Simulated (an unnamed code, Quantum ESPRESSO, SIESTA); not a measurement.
**MoS2 (P1, 6 atoms in the cell) computed with different codes at matched settings**

Self-consistent single point.

```
MoS2
1.0
    3.18543     0.00000     0.00000
   -1.59272     2.75866     0.00000
    0.00000     0.00000    13.17839
Mo S
2 4
Cartesian
  0.00650   0.00673   3.30413
  0.01181  -0.00430   9.85458
 -0.02599   1.83694   4.83930
  1.56580   0.94191   8.36365
  1.59730   0.89799  11.41907
  0.03002   1.83806   1.75443
```

Shared settings, as the unnamed code writes them: kpoints.mp_grid.grid = 5 5 1; scf.occupations.method = fixed. Potentials and cutoffs stand in the table.

| code | model | pressure (GPa) | largest force (eV/Å) | gap on the mesh (eV) | cutoff |
|---|---|---|---|---|---|
| SIESTA | GGA PBEsol, numerical atomic orbitals TZP, PseudoDojo PBEsol standard norm-conserving potentials (rewritten from UPF to PSML) | -1.71 | 1.342 | 1.247 | grid 300 Ry |
| unnamed code | PBEsol, PAW files made with PBE | -1.38 | 1.293 | 1.201 | default |
| Quantum ESPRESSO | PBEsol, PseudoDojo standard norm-conserving (PBESOL) pseudopotentials | -1.31 | 1.296 | 1.204 | 80 Ry |

Size of the force on each atom (eV/Å): Sizes of forces hide their directions.

```
code                Mo1    Mo2     S3     S4     S5     S6
----------------  -----  -----  -----  -----  -----  -----
SIESTA            0.305  1.342  0.455  1.237  0.200  0.243
unnamed           0.296  1.293  0.356  1.075  0.288  0.235
Quantum ESPRESSO  0.297  1.296  0.360  1.083  0.284  0.233
```

Gaps are read on the mesh. Another mesh or the band path gives a smaller gap, so these values are not converged in the mesh.

The spread over the programs that give each value: pressure within 0.40 GPa; largest force within 0.049 eV/Å; gap on the mesh within 0.046 eV.

SIESTA uses small atom-centred bases, whose incompleteness enters pressures, forces and empty levels differently from a plane-wave cutoff. The unnamed code's pressure is given at a fixed set of plane waves, as the other plane-wave codes print theirs. In the force vectors, SIESTA (by 0.170) lies more than 0.08 eV/Å from the median of the plane-wave programs.

On the base mesh (6 6 2) the same programs gave: the unnamed code pressure -1.45 GPa, gap on the mesh 0.946 eV; Quantum ESPRESSO pressure -1.37 GPa, gap on the mesh 0.949 eV; SIESTA pressure -1.79 GPa, gap on the mesh 0.944 eV.

The values differ from the base mesh's, so the mesh still matters here: the table compares the programs at equal settings.

The starting cell comes from a database of computed structures (which also holds hypothetical and non-ambient phases and stackings), without a prior relaxation at this level. Its atoms were displaced at random from the sites of space group no. 194.

Left out of this page: CP2K (on another mesh).

Keys are those of the unnamed code.
